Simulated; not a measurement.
Input for BaSi2 (BaSi2 type start, 24-atom cell) (held in this type by symmetry, stable or not):

Input:
```yaml
crystal:
  lattice:
    - [0.0, -6.78727, 0.0]
    - [-9.02692, 0.0, 0.0]
    - [0.0, 0.0, -11.64515]
  atoms:
    - { symbol: Ba, position: [0.75, 0.15926, 0.09502] }
    - { symbol: Ba, position: [0.25, 0.84074, 0.90498] }
    - { symbol: Ba, position: [0.25, 0.34074, 0.59502] }
    - { symbol: Ba, position: [0.75, 0.65926, 0.40498] }
    - { symbol: Ba, position: [0.75, 0.98549, 0.6928] }
    - { symbol: Ba, position: [0.25, 0.01451, 0.3072] }
    - { symbol: Ba, position: [0.25, 0.51451, 0.1928] }
    - { symbol: Ba, position: [0.75, 0.48549, 0.8072] }
    - { symbol: Si, position: [0.42597, 0.19504, 0.85599] }
    - { symbol: Si, position: [0.57403, 0.80496, 0.14401] }
    - { symbol: Si, position: [0.57403, 0.30496, 0.35599] }
    - { symbol: Si, position: [0.42597, 0.69504, 0.64401] }
    - { symbol: Si, position: [0.07403, 0.69504, 0.64401] }
    - { symbol: Si, position: [0.92597, 0.30496, 0.35599] }
    - { symbol: Si, position: [0.92597, 0.80496, 0.14401] }
    - { symbol: Si, position: [0.07403, 0.19504, 0.85599] }
    - { symbol: Si, position: [0.25, 0.6991, 0.46686] }
    - { symbol: Si, position: [0.75, 0.3009, 0.53314] }
    - { symbol: Si, position: [0.75, 0.8009, 0.96686] }
    - { symbol: Si, position: [0.25, 0.1991, 0.03314] }
    - { symbol: Si, position: [0.25, 0.91433, 0.58958] }
    - { symbol: Si, position: [0.75, 0.08567, 0.41042] }
    - { symbol: Si, position: [0.75, 0.58567, 0.08958] }
    - { symbol: Si, position: [0.25, 0.41433, 0.91042] }
basis:
  ecutwfc: 420
  ecutrho_ratio: 4
  xc_grid: 2
kpoints:
  mp_grid: { grid: [3, 3, 2] }
  band_path: { path: [VBM, CBM], npoints: 4 }
hamiltonian:
  xc: pbe
  dispersion: none
  pseudopotentials: { kind: paw }
scf:
  n_extra_bands: 14
  occupations: { method: fermi_dirac, width: 0.01 }
output:
  forces: true
  stress: true
  eigenstates:
    kpoints:
      - [0.0, 0.0, 0.0]
      - [0.0, -0.5, 0.0]
      - [-0.5, 0.0, 0.0]
      - [0.0, 0.0, -0.5]
    e_range: [-4.0, 6.0]
    localisation: true
relax:
  f_tol: 0.03
  max_steps: 90
  cell: { stress_tol: 0.15 }
```

Computed with PBE (plane waves to 420 eV, PAW). No spin–orbit coupling. Its k-point mesh 3×3×2, Fermi–Dirac width 0.01 eV.

**Question.** Write the closing report of this run, without the band table and long remarks, to eight decimals at most.

**Answer.** 
```
SCF converged after 4 iterations
Free energy (F): -57778.412676 eV
Harris-Foulkes:  -57778.412676 eV  (|F-HF|=1.90e-9)
Internal energy: -57778.412676 eV  (E = F + TS)
E sigma→0 (E₀):  -57778.412676 eV
Fermi energy:    7.094887 eV
--- Per-component energies (eV) ---
  E_band       = -385.206334
  E_kinetic    = 1976.502035
  E_local      = -2913.262298  (includes V_loc(G=0)·N_el)
  E_nonlocal   = 872.212011
  E_hartree    = 914.942678
  E_xc         = -2226.028015
  E_vxc        = -1830.001617  (∫ρ·V_xc dr)
  E_paw        = -50005.797624  (= ΣΔE_a)
  E_vpaw       = -320.541880  (= ΣTr[D̂ρ^β])
  E_aug_tail   = 0.000094  (compensation charges beyond the density's cutoff)
  E_ewald      = -6396.981557
  E_smearing   = 0.000000  (= −TS)
  E_closure    = 0.000000  (closes the sum)
  Σ components = -57778.412676   (vs F -57778.412676, Δ=0.00e0)
--- Forces (eV/Å), atoms counted from 1 ---
  atom   1  Ba     0.01158100    0.00000000    -0.00416915
  atom   2  Ba    -0.01158100     0.00000000     0.00416915
  atom   3  Ba    -0.01158100    0.00000000    -0.00416915
  atom   4  Ba     0.01158100     0.00000000     0.00416915
  atom   5  Ba    -0.00338943     0.00000000    -0.00469102
  atom   6  Ba     0.00338943     0.00000000     0.00469102
  atom   7  Ba     0.00338943    0.00000000    -0.00469102
  atom   8  Ba    -0.00338943     0.00000000     0.00469102
  atom   9  Si     0.00053670    -0.00960506     0.00436270
  atom  10  Si    -0.00053670     0.00960506    -0.00436270
  atom  11  Si    -0.00053670     0.00960506     0.00436270
  atom  12  Si     0.00053670    -0.00960506    -0.00436270
  atom  13  Si     0.00053670     0.00960506    -0.00436270
  atom  14  Si    -0.00053670    -0.00960506     0.00436270
  atom  15  Si    -0.00053670    -0.00960506    -0.00436270
  atom  16  Si     0.00053670     0.00960506     0.00436270
  atom  17  Si     0.01329715     0.00000000     0.02354990
  atom  18  Si    -0.01329715    0.00000000    -0.02354990
  atom  19  Si    -0.01329715     0.00000000     0.02354990
  atom  20  Si     0.01329715    0.00000000    -0.02354990
  atom  21  Si    -0.01412628     0.00000000    -0.01513157
  atom  22  Si     0.01412628    0.00000000     0.01513157
  atom  23  Si     0.01412628    0.00000000    -0.01513157
  atom  24  Si    -0.01412628     0.00000000     0.01513157
  max |Σ_I F_I| component: 3.47e-18 eV/Å
--- Stress (GPa, compression-positive) ---
        0.101862       0.000000       0.000000
        0.000000       0.003412       0.000000
        0.000000       0.000000       0.049005
  P = ⅓ Tr σ = 0.0514 GPa (0.514 kbar)
--- Relaxed structure (3 steps of the walk, 3 accepted, 1 SCFs on fresh bases) ---
  F+E_penalty+E_count = -57778.41267601 eV   max|allowed force component| = 2.355e-2 eV/Å   (the final SCF, on the basis selected at the relaxed cell)
  cell:  # Å, volume = 700.8381 Å³
    - [0.0, -6.73759896, 0.0]
    - [-9.00164591, 0.0, 0.0]
    - [0.0, 0.0, -11.55555076]
  atoms:
    - { symbol: Ba, position: [0.75, 0.15816394, 0.09458502] }
    - { symbol: Ba, position: [0.25000000, 0.84183606, 0.90541498] }
    - { symbol: Ba, position: [0.25000000, 0.34183606, 0.59458502] }
    - { symbol: Ba, position: [0.75, 0.65816394, 0.40541498] }
    - { symbol: Ba, position: [0.75, 0.98547502, 0.69086560] }
    - { symbol: Ba, position: [0.25000000, 0.01452498, 0.30913440] }
    - { symbol: Ba, position: [0.25000000, 0.51452498, 0.19086560] }
    - { symbol: Ba, position: [0.75, 0.48547502, 0.80913440] }
    - { symbol: Si, position: [0.42871151, 0.19246106, 0.85414729] }
    - { symbol: Si, position: [0.57128849, 0.80753894, 0.14585271] }
    - { symbol: Si, position: [0.57128849, 0.30753894, 0.35414729] }
    - { symbol: Si, position: [0.42871151, 0.69246106, 0.64585271] }
    - { symbol: Si, position: [0.07128849, 0.69246106, 0.64585271] }
    - { symbol: Si, position: [0.92871151, 0.30753894, 0.35414729] }
    - { symbol: Si, position: [0.92871151, 0.80753894, 0.14585271] }
    - { symbol: Si, position: [0.07128849, 0.19246106, 0.85414729] }
    - { symbol: Si, position: [0.25000000, 0.69640986, 0.46562188] }
    - { symbol: Si, position: [0.75, 0.30359014, 0.53437812] }
    - { symbol: Si, position: [0.75, 0.80359014, 0.96562188] }
    - { symbol: Si, position: [0.25000000, 0.19640986, 0.03437812] }
    - { symbol: Si, position: [0.25000000, 0.91451653, 0.59070147] }
    - { symbol: Si, position: [0.75, 0.08548347, 0.40929853] }
    - { symbol: Si, position: [0.75, 0.58548347, 0.09070147] }
    - { symbol: Si, position: [0.25000000, 0.41451653, 0.90929853] }
```

Cost: about 7 core-minutes (a rough figure).
